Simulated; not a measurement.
CuZn: strain along the normal

CuZn (CsCl type, Pm-3m, 13.022 Å³/atom at rest) under an equal strain ε in the (111) plane with the normal axis free, as in a coherent film. PBE in a plane-wave DFT program (PAW, default set), 420 eV, 19×19×19 Γ-centred mesh, Fermi-Dirac smearing 0.10 eV; ions are relaxed within the symmetry of each cell.

Here s stands for strain and y for normal strain.

```csv
strain (%),normal strain (%)
-2.50,?
-1.25,0.67
-0.83,0.43
-0.42,0.21
0.00,0.00
0.42,-0.20
0.83,-0.38
1.25,-0.57
```

Problem. Fit y against s with a straight line, and predict the withheld value at s = -2.50.

Solution. Means: s 0, y 0.023. About the means, the sum of products is -2.3945 and the sum of squares of s is 4.8556; the slope is their ratio. Least squares gives y = 0.023 - 0.4931·s. Residuals (row less fit): 0.031, -0.002, -0.020, -0.023, -0.016, 0.006, 0.023; standard error 0.023 (degrees of freedom: 5). The slope, -0.49 ± 0.01, is the elastic response of the normal axis. At the withheld row, y = 0.023 - 0.4931 × (-2.50) = 1.256%. The calculation gives 1.53%, 0.274% above the prediction (13.0 % of the range of y in the table). The row lies outside the fitted rows, so this is an extrapolation. From the scatter of the fitted rows alone, a prediction at this place has a standard error of 0.036%, so the miss is 7.6 times that.

One order more, fitted to all 13 runs of the series, follows each within 0.03, so the miss is the next term of a smooth law. In a metal these values are sensitive to mesh and smearing; energies are taken to zero smearing, stresses follow the free energy. Rows are the converged runs of the series near zero and its far end; series whose fitted rows scatter by over a few per cent of the range, as at a crossing or softening among them, aren't shown in this form. Most that stay on the fit to the last digits aren't either.
